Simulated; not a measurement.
## Dissociation and addition of adsorbates on AlN surfaces

Thin periodic slabs, each step in the surface cell of its own model. Calculation: PBE-D3(BJ) (plane waves to 420 eV, PAW). Electronic energies at 0 K: ends relaxed, saddle points by climbing-image NEB or a search from the band's top, no zero-point energy. Cells are small and meshes coarse, so shifts of a tenth of an eV or more with better settings are possible. Spin is allowed only where an open shell was expected (on metallic slabs mostly not); no spin-orbit coupling or Hubbard U; saddle order mostly unchecked; each end was relaxed from one prepared geometry.

```
step                                                                                                                                                                                                                                            adsorption (eV)  reaction energy (eV)  barrier (eV)
----------------------------------------------------------------------------------------------------------------------------------------------------------------------------------------------------------------------------------------------  ---------------  --------------------  ------------
wurtzite AlN(10-10): GeH4 dissociates at its Ge-H bond, H on Al and Ge on N (to an N site 1.8 Å from the first)                                                                                                                                            -0.57                 -1.38          0.23
wurtzite AlN(10-10): NH3 dissociates at its N-H bond, N on Al and H on N (to an N site 3.2 Å from the first)                                                                                                                                                   -                 -0.09          0.13
wurtzite AlN(10-10): PH3 dissociates at its P-H bond, P on Al and H on N (to an N site 3.2 Å from the first)                                                                                                                                                   -                 -0.82          0.13
wurtzite AlN(10-10): the adsorbed fragment of H2Se loses a further H to the second nearest free site, starting from the product of an earlier step (H2Se dissociates at its Se-H bond, Se on Al and H on N (to an N site 1.8 Å from the first))                -                 -0.55    (withheld)
```

Task: What belongs in the gaps?

Result: 
- wurtzite AlN(10-10): the adsorbed fragment of H2Se loses a further H to the second nearest free site, starting from the product of an earlier step (H2Se dissociates at its Se-H bond, Se on Al and H on N (to an N site 1.8 Å from the first)), barrier (eV): 0.21
